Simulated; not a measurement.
Worked example: self-consistent single point of a (111) slab of AlN (cut from a parent of space group no. 216; 16 atoms in the cell) in the unnamed code.

Method of the run: PBE, PAW files (plane waves; the unnamed code).

```
CELL_PARAMETERS angstrom
      6.10253     0.00000     0.00000
      3.05126     5.28494     0.00000
      0.00000     0.00000    20.41320
ATOMIC_POSITIONS crystal
  Al 0.69844 0.08828 0.39190
  Al 0.19844 0.58828 0.39190
  Al 0.69844 0.58828 0.39190
  Al 0.19844 0.08828 0.39190
  Al 0.36511 0.75495 0.51544
  Al 0.86511 0.25495 0.51544
  Al 0.36511 0.25495 0.51544
  Al 0.86511 0.75495 0.51544
  N  0.69844 0.08828 0.48456
  N  0.19844 0.58828 0.48456
  N  0.69844 0.58828 0.48456
  N  0.19844 0.08828 0.48456
  N  0.36511 0.75495 0.60810
  N  0.86511 0.25495 0.60810
  N  0.36511 0.25495 0.60810
  N  0.86511 0.75495 0.60810
```

Reference input (self-consistent single point, DFT, PBE, plane waves, PAW files): basis.ecutwfc = 30.9 Ry; kpoints.mp_grid.grid = 4 4 1; hamiltonian.xc = pbe; hamiltonian.pseudopotentials = {kind: paw} (the program's default PAW files); scf.occupations.method = cold; scf.occupations.width = 0.0073 Ry; efield.axis = 3; efield.dipole_correction = true. This run's input differs from it in these lines:

Unnamed-code input:
```diff
@@ -29,5 +29,2 @@
   pseudopotentials: { paw: { folder: ./paw }, kind: paw }
-efield:
-  axis: 3
-  dipole_correction: true
 scf:
@@ -37,2 +34,3 @@
   eigenvalues: true
+  stress: true
```

Output (repeated stretches shortened):

```
SCF iter   1: F=—  HF=-7379.454899 eV  |F-HF|=—  |Δ(HF+E_count)|=         —  Δρ=8.17e-2  dr2=1.45e2  ethr=3.10e-3  ⟨swp⟩=9.0  Hψ=1007  notcnv=0  defer=15
all-band conjugate gradients solve this SCF's bands
preconditioner: auto → LDOS
SCF iter   2: F=—  HF=-7364.825373 eV  |F-HF|=—  |Δ(HF+E_count)|=    1.46e1  S|Δr|=    0.00e0  Δρ=3.20e-2  dr2=2.02e1  ethr=3.10e-3  ⟨swp⟩=3.8  Hψ=554  notcnv=0  defer=30
   [... lines left out ...]
SCF iter  10: F=—  HF=-7362.028320 eV  |F-HF|=—  |Δ(HF+E_count)|=   4.31e-4  S|Δr|=    0.00e0  Δρ=5.58e-6  dr2=2.58e-7  ethr=8.75e-9  ⟨swp⟩=2.8  Hψ=326  notcnv=0  defer=27
SCF iter  11: F=—  HF=-7362.028321 eV  |F-HF|=—  |Δ(HF+E_count)|=   9.39e-7  S|Δr|=    0.00e0  Δρ=2.05e-6  dr2=1.17e-7  ethr=1.56e-10  ⟨swp⟩=23.2  Hψ=1395  notcnv=0
SCF iter  12: F=-7362.028321 eV  HF=-7362.028321 eV  |F-HF|=2.16e-9  |Δ(HF+E_count)|=   3.02e-8  S|Δr|=    0.00e0  Δρ=3.86e-7  dr2=1.89e-9  ethr=1.56e-10  ⟨swp⟩=8.8  Hψ=584  notcnv=0
SCF 1 converged in 12 iterations: F = -7362.028321 eV  dr2 = 1.89e-9
Stability not checked (fill_not_monotonic)
Free energy (F): -7362.028321 eV
Internal energy: -7362.005276 eV  (E = F + TS)
E sigma→0 (E₀):  -7362.020640 eV
Entropy (-TS):   -0.023045 eV (-1.440 meV/atom)
Fermi energy:    -2.624549 eV
--- Forces (eV/Å), atoms counted from 1 ---
  atom   1  Al     0.00000000    -0.00000000     0.07884891
  atom   2  Al     0.00000000    -0.00000000     0.07884891
  atom   3  Al     0.00000000    -0.00000000     0.07884891
  atom   4  Al     0.00000000    -0.00000000     0.07884891
   [... lines left out ...]
  atom  16  N      0.00000000    -0.00000000     0.35329742
--- Stress (GPa, compression-positive) ---
       -1.852721      -0.000000      -0.000000
        0.000000      -1.852721       0.000000
       -0.000000      -0.000000       1.083249
  P = ⅓ Tr σ = -0.8741 GPa (-8.741 kbar)
  The stress holds the Pulay correction. Without it, at fixed plane waves, as pw.x and ABINIT print it: P = -0.9398 GPa
```

The run converged in 12 iterations. Against the reference run the free energy goes down by 10.4 meV/atom and the largest force goes from 1.134 to 1.119 eV/Å. The slab is polar, and without the dipole correction its periodic images act on each other through a spurious field across the vacuum. The lower energy is an artefact of that, not a sign of a better result.

The starting cell comes from a database of computed structures (which also holds hypothetical and non-ambient phases and stackings), without a prior relaxation at this level. The slab is cut from that crystal, and its faces are unrelaxed. The cut leaves each outer Al and N atom with a single bond, an unfavourable termination. Its lattice was rescaled in the plane by a random factor within 2.5 % of one. Spin polarisation is off, though cut faces can carry moments; the slab shows no gap. Forces in this geometry exceed 1 eV/Å.
